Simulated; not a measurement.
Consider TaS$_{2}$ in the CdI2 type structure (space group P-3m1, No. 164; a = 3.329 Å, c = 5.785 Å; layered, stacked along the Cartesian z axis).

(Cell as relaxed with PBE-D3(BJ).)

Levels (PAW): PBE-D3(BJ) (420 eV, no SOC); PBEsol-D3(BJ) (420 eV, scalar-relativistic without spin-orbit coupling).

Each level relaxes its own structure.

```tsv
base	PBE-D3(BJ)	PBEsol-D3(BJ)
volume per atom	18.51 Å³	17.30 Å³
lattice parameter a	3.329 Å	3.275 Å
band gap	zero	zero
```

One thing is altered: full substitution S → Se, then cell and atoms are relaxed.

```
quantity             PBE-D3(BJ)  PBEsol-D3(BJ)
-------------------  ----------  -------------
c/a ratio                 1.785          1.761
lattice parameter a     3.440 Å        3.380 Å
```

PBE-D3(BJ)'s c/a ratio lies 0.0248 above PBEsol-D3(BJ)'s; PBE-D3(BJ)'s lattice parameter a lies 0.060 Å above PBEsol-D3(BJ)'s (1.8 %). Neither level is exact; PBEsol-D3(BJ) is the comparison here, not a measurement.

Stability against distortions was not tested. For TaSe2 in this form, whether it has been made was not checked. The final runs are not spin-polarised. An odd electron count without spin: TaSe2 and TaS2.
